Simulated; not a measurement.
# Effect of uniaxial strain ε_zz = +3.00 % on Li2S

Take Li$_{2}$S in the anti-fluorite structure (space group Fm-3m, No. 225; a = 5.655 Å) as the base. Axes: x, y, z lie along the cube axes.

Now apply this change: the cell is stretched by 3.00 % along z with no lateral relaxation; the atoms relax in the strained cell.

All numbers come from PBEsol/PAW, no spin-orbit coupling. Γ-centred 10×10×10 mesh, Fermi–Dirac width 0.05 eV.

The volume per atom grows by 0.45 Å³, from 15.07 Å³ to 15.52 Å³ and the energy grows by 3.5 meV/atom. The pressure (mean of the normal stresses, compression positive) goes from zero to -1.18 GPa and the band gap shrinks by 0.05 eV, from 3.20 eV to 3.15 eV. The gap character comes out as indirect, Γ → X and the smallest direct gap decreases by 0.18 eV, from 4.21 eV to 4.03 eV. The electron mass changes from 0.62 mₑ along k, 0.33 mₑ across (at X) to 0.61 mₑ along k, 0.34 mₑ across (at X) and the valence-band top at Γ (three highest levels, from the VBM) becomes 0.00, 0.00, -0.10 eV (base: 0.00, 0.00, 0.00 eV). The valley order (the lowest conduction-band minima on the path, energy above the VBM, named in the base's zone) changes from X along ⟨100⟩ 3.20 eV; Γ 4.21 eV to X along [100] 3.15 eV; X along [001] 3.27 eV; Γ 4.03 eV and the stress (xx, yy, zz, yz, xz, xy; compression positive) amounts to (-0.53, -0.53, -2.47, 0.00, 0.00, 0.00) GPa.

Masses are band curvatures over ±0.01 Å⁻¹ around the edge. Along k means along the line from Γ to the band edge. Whether these cells are dynamically stable was not tested. k-point labels follow each cell's own Brillouin zone.
